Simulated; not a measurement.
A computed series for Ge: response to strain

Base system: Ge (space group P6_3/mmc, No. 194; a = 4.061 Å, c = 6.691 Å; a cell from a computed database, its experimental status unchecked). Axes: x lies along a and z along c of the hexagonal cell.

Strains are applied to the cell and any free atomic positions relax; under biaxial strain the out-of-plane vector relaxes too; under stress the whole cell relaxes.

Method: DFT with PBE, PAW potentials and a 420 eV plane-wave cutoff, without spin-orbit coupling, earlier PAW set.

Notes on the quantities. pressure: mean of the normal stresses, compression positive.

```tsv
variant	shortest interatomic distance	pressure
base	2.490 Å	0.0 GPa
biaxial strain +0.34 %, plane normal [001], relaxed out of plane	2.496 Å	-0.3 GPa
biaxial strain +0.77 %, plane normal [001], relaxed out of plane	2.504 Å	-0.7 GPa
biaxial strain +1.22 %, plane normal [001], relaxed out of plane	2.511 Å	-1.2 GPa
isotropic strain +1.13 %	2.518 Å	-1.8 GPa
uniaxial strain ε_yy = +1.05 %	2.498 Å	-0.6 GPa
uniaxial strain ε_zz = −0.62 %	2.487 Å	0.4 GPa
tensor shear ε_xy = −0.39 %	2.487 Å	0.0 GPa
tensor shear ε_yz = −1.68 %	2.480 Å	0.0 GPa
uniaxial stress, 2 GPa tension along z	2.495 Å	–
```

The mesh was chosen for an insulator and is coarse for the gapless case. Beyond what the load breaks, stability against distortions was not tested. This is not the structure that Ge has at room temperature and ambient pressure.
